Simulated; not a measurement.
**(MgS)7/(MgSe)7 zinc blende (110) superlattice on Ge (MgS and MgSe held in this type, which need not be the stable form) (the substrate's cell is 0.3 % off cubic on its mesh, so the two in-plane strains differ)**

A (110) superlattice of 7 layers of MgS and 7 of MgSe (both in the zinc blende type), in-plane lattice that of Ge; the cell holds Mg14S7Se7 (MgS and MgSe held in this type, which need not be the stable form); the substrate's cell, relaxed on its own mesh, departs from cubic by 0.3 %. Offsets are the edge of MgSe less that of MgS.

Methods: PBE (plane waves to 420 eV, PAW); HSE06 (plane waves to 420 eV, PAW). Geometries and values that name no level are of the first. Spin–orbit coupling is left out; PBE gaps are too small against experiment. Its k-point mesh 6×4×1, Fermi–Dirac width 0.01 eV. HSE06 ran on meshes of its own (5×4×5); its edges and gaps are taken over the mesh and over extra points off it, mostly where PBE has its edges.

| Quantity | Value |
|---|---|
| period | 29.39 Å |
| in-plane lattice vector | 4.078 Å |
| strain of bulk MgS held on this lattice, in plane and along the normal | +1.20 and +0.92 %, then -0.86 % |
| strain of bulk MgSe held on this lattice, in plane and along the normal | -3.81 and -4.08 %, then +3.93 % |
| PBE gap of the superlattice over the mesh and listed points off it | 2.51 eV |
| valence offset, MgSe less MgS (PBE) | +0.71 eV |
| valence offset, MgSe less MgS (HSE06 edges on the PBE line-up) | +0.80 eV |

```yaml
crystal:
  lattice:
    - [4.07765, 0.00000, 0.00000]
    - [0.00000, 5.75065, 0.00000]
    - [0.00000, 0.00000, 29.39008]
  atoms:
    - { symbol: Mg, position: [0.00000, 0.00906, 0.00200] }
    - { symbol: S, position: [0.50000, 0.25219, 0.00136] }
    - { symbol: Mg, position: [0.50000, 0.50834, 0.06893] }
    - { symbol: S, position: [0.00000, 0.75358, 0.06944] }
    - { symbol: Mg, position: [0.00000, 0.00808, 0.13721] }
    - { symbol: S, position: [0.50000, 0.25451, 0.13700] }
    - { symbol: Mg, position: [0.50000, 0.50769, 0.20504] }
    - { symbol: S, position: [0.00000, 0.75418, 0.20504] }
    - { symbol: Mg, position: [0.00000, 0.00808, 0.27288] }
    - { symbol: S, position: [0.50000, 0.25451, 0.27309] }
    - { symbol: Mg, position: [0.50000, 0.50834, 0.34116] }
    - { symbol: S, position: [0.00000, 0.75358, 0.34065] }
    - { symbol: Mg, position: [0.00000, 0.00906, 0.40809] }
    - { symbol: S, position: [0.50000, 0.25219, 0.40873] }
    - { symbol: Mg, position: [0.50000, 0.48435, 0.47933] }
    - { symbol: Se, position: [0.00000, 0.75319, 0.48025] }
    - { symbol: Mg, position: [0.00000, 0.98557, 0.55529] }
    - { symbol: Se, position: [0.50000, 0.25320, 0.55480] }
    - { symbol: Mg, position: [0.50000, 0.48541, 0.62994] }
    - { symbol: Se, position: [0.00000, 0.75229, 0.63015] }
    - { symbol: Mg, position: [0.00000, 0.98589, 0.70504] }
    - { symbol: Se, position: [0.50000, 0.25271, 0.70504] }
    - { symbol: Mg, position: [0.50000, 0.48541, 0.78015] }
    - { symbol: Se, position: [0.00000, 0.75229, 0.77994] }
    - { symbol: Mg, position: [0.00000, 0.98557, 0.85480] }
    - { symbol: Se, position: [0.50000, 0.25320, 0.85529] }
    - { symbol: Mg, position: [0.50000, 0.48435, 0.93076] }
    - { symbol: Se, position: [0.00000, 0.75319, 0.92984] }
```
